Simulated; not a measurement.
Base system: a 12-atom supercell of IrO₂ in the rutile structure (space group P4_2/mnm, No. 136; a = 4.488 Å, c = 3.161 Å) at its relaxed geometry.

Computed with DFT with r2SCAN, PAW potentials and a 500 eV plane-wave cutoff, no spin-orbit coupling.

Base values:

Pressure: 0.0 GPa

The change: a neutral Li interstitial (started 1.63 Å from the nearest host atom), atoms relaxed at fixed cell, starting from a slightly rattled geometry.

Q: Estimate the effect on the largest displacement of a host atom from its site in the perfect cell, pressure and final site of the added atom.

A: The largest displacement of a host atom from its site in the perfect cell comes out as 0.06 Å; the pressure goes from zero to 12.3 GPa; the final site of the added atom amounts to 4 O at 1.83 Å.

The cell is small, so the values are those of an ordered compound at a high defect concentration; dilute-limit values will differ. No Hubbard U is applied, and correlation can decide whether such a compound is a metal. The final runs are not spin-polarised. The defect cell is not spin-polarised.
